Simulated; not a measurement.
## How far to go with the k-point mesh: a (110) slab of Ta (cut from a parent of space group no. 229; 4 atoms in the cell)

```
Ta
1.0
    2.87217     0.00000     0.00000
   -3.82956     2.70791     0.00000
    0.00000     0.00000    21.03530
Ta
4
Direct
  0.00000   0.00000   0.33277
  0.00000   0.50000   0.44426
  0.00000   0.00000   0.55574
  0.00000   0.50000   0.66723
```

Method: PBE (plane waves, PAW).

Base settings: basis.ecutwfc = 420 eV; kpoints.mp_grid.grid = 13 13 1; hamiltonian.xc = pbe; hamiltonian.pseudopotentials = {kind: paw} (the program's default PAW files); scf.occupations.method = gaussian; scf.occupations.width = 0.1 eV.

Only quantities that move along the ladder and can be compared are tabulated.

The count of work is k-points × plane waves × bands × iterations; it is no time. Core times come from one kind of shared machine, to one figure; runs under 30 s give none.

The starting cell has typed, rounded lattice constants, without a prior relaxation at this level. The slab is cut from that crystal, and its faces are unrelaxed. Its lattice was rescaled by up to half a per cent. Spin polarisation is off.

```csv
kpoints.mp_grid.grid,free energy less the last step's (meV/atom),largest difference of a force vector from the last step's (eV/Å),count of work / last,core time / last (rough)
4 4 1,12.16,0.100,0.010,–
5 5 1,2.57,0.224,0.015,–
6 6 1,17.65,0.128,0.022,–
7 7 1,-9.24,0.048,0.024,–
8 8 1,-3.94,0.133,0.031,–
9 9 1,5.68,0.050,0.042,–
10 10 1,0.77,0.106,0.046,–
12 12 1,4.51,0.023,0.064,–
13 13 1,-0.82,0.030,0.072,–
14 14 1,-2.03,0.018,0.084,–
17 17 1,-0.49,0.026,0.12,–
19 19 1,0.00,0.011,0.15,–
23 23 1,-0.16,0.003,0.21,0.3
27 27 1,0.07,0.002,0.29,0.3
31 31 1,0.06,0.002,0.38,0.5
37 37 1,-0.01,0.000,0.53,0.5
43 43 1,0.00,0.000,0.72,0.8
51 51 1,0.00,0.000,1.0,1
```

Coarsest kpoints.mp_grid.grid that holds the free energy within 5 meV/atom of the last step, with all finer ones: 10 10 1, at 0.046 of the last step's count of work; the step before is off by 5.7 meV/atom.

Coarsest kpoints.mp_grid.grid that holds the forces within 0.02 eV/Å of the last step, with all finer ones: 19 19 1, at 0.15 of the last step's count of work; the step before is off by 0.026 eV/Å.

Keys are those of the program.
